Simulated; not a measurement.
For PdCu (Pm-3m), PBEsol, DFPT electron-phonon coupling, linearised Boltzmann equation gives a transport coupling λ_tr = 0.185 and a Drude plasma energy ħω_p = 5.95 eV.

Question: Estimate the resistivity at 300 K from the high-temperature formula ρ = 2π λ_tr k_B T / (ħ ε₀ ω_p²), and say how the full Boltzmann solution compares.

Answer: The scattering rate is 1/τ = 2π λ_tr k_B T/ħ = 4.57e13 s⁻¹ and ω_p = 9.04e15 s⁻¹, so ρ ≈ 6.31 μΩ·cm. The Boltzmann solution gives 4.57 μΩ·cm, 0.72 times the estimate. The estimate takes the coupling and velocities at the Fermi level alone and gives all states one scattering rate, while the full solution lets the response depend on energy.

A metal at this level (no band gap). Only scattering by harmonic phonons is included (no impurities, grain boundaries, electron-electron scattering or thermal expansion). Spin-orbit coupling is left out. Halving the electron mesh (28x28x28) moves the resistivity by 4 % at 300 K, the coupling by up to 3 %. Smearing 0.20 eV; phonons on a 5x5x5 q mesh, which this run doesn't test.

Formula and space group known from diffraction (Crystallography Open Database), not checked to be the room-temperature form: PdCu (Pm-3m).
